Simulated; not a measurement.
## Worked example: self-consistent single point of a (001) slab of MgBr2 (cut from a parent of space group no. 164; 6 atoms in the cell) in the unnamed code

Method: LDA (PW92), default PAW files made with PBE (plane waves; the unnamed code).

Input as run:

Unnamed-code input:
```yaml
# MgBr2
crystal:
  lattice:
    - [3.838183, 0.000000, 0.000000]
    - [-1.919091, 3.323964, 0.000000]
    - [0.000000, 0.000000, 23.344390]
  atoms:
    - { symbol: Mg, position: [0.000000, 0.000000, 0.363565] }
    - { symbol: Br, position: [0.333333, 0.666667, 0.427276] }
    - { symbol: Br, position: [0.666667, 0.333333, 0.299858] }
    - { symbol: Mg, position: [0.000000, 0.000000, 0.636431] }
    - { symbol: Br, position: [0.333333, 0.666667, 0.700142] }
    - { symbol: Br, position: [0.666667, 0.333333, 0.572724] }
basis:
  ecutwfc: 420.0
kpoints:
  mp_grid: { grid: [7, 7, 1] }
hamiltonian:
  xc: lda
  pseudopotentials: { kind: paw }
scf:
  occupations: { method: fermi_dirac, width: 0.05 }
output:
  forces: true
  eigenvalues: true
  stress: true
```

Output, abridged:

```
WARN the atoms were moved onto the symmetric positions of the space group found under crystal.symmetry.tolerance 1.0e-5 (fractional …
WARN dft: RAYON_NUM_THREADS=1 ignored (pool sized by the plan → 1); use --threads N
Pseudopotentials: kind: paw
Pseudopotential: Mg, paw, valence charge 10
Pseudopotential: Br, paw, valence charge 7
Crystal: 6 atoms, lattice volume = 297.827 Å³
Basis set: ecut = 420 eV, 5815 PW (Γ)
Bands: 30, of which v1, the nominal top of the filled ones, is band 24 counted from 1 (23 counted from 0)
Symmetry: 12 space group operations
Space group: P-3m1 (ITA 164), of the structure as read, at distance tolerance 6.7e-5 Å
k-points: 8 of 49
PAW frozen core: Mg, regenerated for the run's functional, and the local potential with it
PAW frozen core: Br, regenerated for the run's functional, and the local potential with it
Initial density: superposition of atomic densities (neutral atoms: chi_scale 0, normalization atom), corrected by the library's trained network
Initial wavefunctions: pseudopotential atomic-orbital guess
Eigensolver: davidson
Functional: x = slater, c = lda
SCF iter   1: F=—  HF=-14587.577525 eV  |F-HF|=—  |Δ(HF+E_count)|=         —  Δρ=3.63e-3  dr2=1.79e-2  ethr=1.77e-3  ⟨swp⟩=12.8  Hψ=1536  notcnv=0
all-band conjugate gradients solve this SCF's bands
preconditioner: auto → Resta (q_TF=auto, 2.013 Å⁻¹)
SCF iter   2: F=—  HF=-14587.570224 eV  |F-HF|=—  |Δ(HF+E_count)|=   7.30e-3  Δρ=1.65e-3  dr2=5.98e-3  ethr=3.72e-5  ⟨swp⟩=2.1  Hψ=537  notcnv=0  defer=12
SCF iter   3: F=—  HF=-14587.568844 eV  |F-HF|=—  |Δ(HF+E_count)|=   1.38e-3  Δρ=4.30e-4  dr2=6.56e-4  ethr=1.25e-5  ⟨swp⟩=2.4  Hψ=362  notcnv=0  defer=12
SCF iter   4: F=—  HF=-14587.568682 eV  |F-HF|=—  |Δ(HF+E_count)|=   1.62e-4  Δρ=1.13e-4  dr2=2.97e-5  ethr=1.37e-6  ⟨swp⟩=2.0  Hψ=321  notcnv=0  defer=12
SCF iter   5: F=—  HF=-14587.568718 eV  |F-HF|=—  |Δ(HF+E_count)|=   3.59e-5  Δρ=1.82e-5  dr2=1.38e-6  ethr=6.19e-8  ⟨swp⟩=2.2  Hψ=342  notcnv=0  defer=12
SCF iter   6: F=-14587.568718 eV  HF=-14587.568718 eV  |F-HF|=3.68e-8  |Δ(HF+E_count)|=   3.83e-7  Δρ=4.29e-6  dr2=9.48e-8  ethr=2.08e-10  ⟨swp⟩=12.4  Hψ=1437  notcnv=0
SCF 1 converged in 6 iterations: F = -14587.568718 eV  dr2 = 9.48e-8
SCF converged after 6 iterations
Free energy (F): -14587.568718 eV
Harris-Foulkes:  -14587.568718 eV  (|F-HF|=3.68e-8)
Internal energy: -14587.568718 eV  (E = F + TS)
E sigma→0 (E₀):  -14587.568718 eV
Fermi energy:    -0.019099 eV
--- Per-component energies (eV) ---
  E_band       = -1032.778686
  E_kinetic    = 690.508421
  E_local      = -20229.454569  (includes V_loc(G=0)·N_el)
  E_nonlocal   = 479.822850
  E_hartree    = 9315.333408
  E_xc         = -1104.307075
  E_vxc        = -496.561866  (∫ρ·V_xc dr)
  E_paw        = -9186.240147  (= ΣΔE_a)
  E_vpaw       = -107.736843  (= ΣTr[D̂ρ^β])
  E_aug_tail   = -0.000003  (compensation charges beyond the density's cutoff)
  E_ewald      = 5445.641392
  E_core_change = 1.127004  (= ΣΔE_core)
  E_smearing   = -0.000000  (= −TS)
  E_closure    = -0.000000  (closes the sum)
  Σ components = -14587.568718   (vs F -14587.568718, Δ=0.00e0)
--- Forces (eV/Å), atoms counted from 1 ---
  atom   1  Mg    -0.00000000     0.00000000     0.00073284
  atom   2  Br     0.00000000     0.00000000    -0.08564349
  atom   3  Br    -0.00000000    -0.00000000     0.14398632
  atom   4  Mg     0.00000000    -0.00000000    -0.00073284
  atom   5  Br     0.00000000     0.00000000    -0.14398632
  atom   6  Br    -0.00000000    -0.00000000     0.08564349
  max |Σ_I F_I| component: 4.63e-17 eV/Å
--- Stress (GPa, compression-positive) ---
       -1.010861       0.000000      -0.000000
       -0.000000      -1.010861      -0.000000
       -0.000000      -0.000000      -0.569596
  P = ⅓ Tr σ = -0.8638 GPa (-8.638 kbar)
  The stress holds the Pulay correction. Without it, at fixed plane waves, as pw.x and ABINIT print it: P = -0.8768 GPa
--- Band table (eV; the first three rows and the last of 8) ---
  k-point 0: bands = ["-75.7005", "-75.7005", "-43.1286", "-43.1286", "-43.1259", "-43.1259", "-43.1259", "-43.1259", "-15.9971", "-15.9440", "-15.4564", "-15.3912", "-5.3651", "-5.0212", "-3.0480", "-2.6668", "-2.6668", "-2.6339", "-2.6339", [...]
  k-point 1: bands = ["-75.7005", "-75.7005", "-43.1285", "-43.1285", "-43.1265", "-43.1265", "-43.1260", "-43.1260", "-15.9020", "-15.8523", "-15.4055", "-15.3457", "-5.2522", "-4.9808", "-3.5312", "-3.3772", "-2.9885", "-2.8610", "-2.8582", [...]
  k-point 2: bands = ["-75.7005", "-75.7005", "-43.1283", "-43.1282", "-43.1278", "-43.1278", "-43.1263", "-43.1263", "-15.6641", "-15.6247", "-15.2957", "-15.2517", "-5.1862", "-5.0985", "-4.6086", "-4.4169", "-3.7401", "-3.4577", "-3.2072", [...]
  k-point 7: bands = ["-75.7004", "-75.7004", "-43.1284", "-43.1284", "-43.1280", "-43.1280", "-43.1276", "-43.1276", "-15.3113", "-15.2988", "-15.2139", "-15.2033", "-5.3448", "-5.3259", "-4.8542", "-4.7159", "-4.5387", "-4.4591", "-3.9120", [...]
```

The run converged in 6 iterations.

The starting cell comes from a database of computed structures (which also holds hypothetical and non-ambient phases and stackings), without a prior relaxation at this level. The slab is cut from that crystal, and its faces are unrelaxed. Its lattice was rescaled by up to half a per cent. Spin polarisation is off, though cut faces can carry moments; a gap of a slab can lie between surface states.
